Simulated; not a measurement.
# NbC: thickness series

Start from NbC in the rock salt structure (space group Fm-3m, No. 225).

```
CELL_PARAMETERS angstrom
      0.00000     2.24093     2.24093
      2.24093     0.00000     2.24093
      2.24093     2.24093     0.00000
ATOMIC_POSITIONS crystal
  C  0.00000 0.00000 0.00000
  Nb 0.50000 0.50000 0.50000
```

Cartesian axes are those of the cell as printed.

Free-standing slabs (2 atom(s) a layer) normal to the z axis with 15 Å of vacuum; in-plane cell held at bulk.

Calculations: r2SCAN/PAW, spin-orbit coupling left out.

Notes on the quantities. excess energy per area of both faces: slab less bulk energy over the cell's area: twice a surface energy; uncertain by up to 0.2 J/m².

```tsv
change	excess energy per area of both faces	thickness between the outermost nuclei	shortest interatomic distance
base	–	–	2.241 Å
1 layer	–	–	2.241 Å
2 layers	3.3 J/m²	2.23 Å	2.128 Å
3 layers	3.1 J/m²	4.60 Å	2.087 Å
4 layers	3.1 J/m²	6.77 Å	2.039 Å
5 layers	3.1 J/m²	9.06 Å	2.098 Å
6 layers	3.0 J/m²	11.27 Å	2.069 Å
7 layers	3.1 J/m²	13.49 Å	…
```

### Question
Fill in the withheld entries from the trend.

### Answer

- 7 layers, shortest interatomic distance: 2.055 Å

The excess energy carries the mismatch between the slab's and the bulk's meshes. Stability against distortions was not tested. The final runs are not spin-polarised. An odd electron count without spin: NbC.
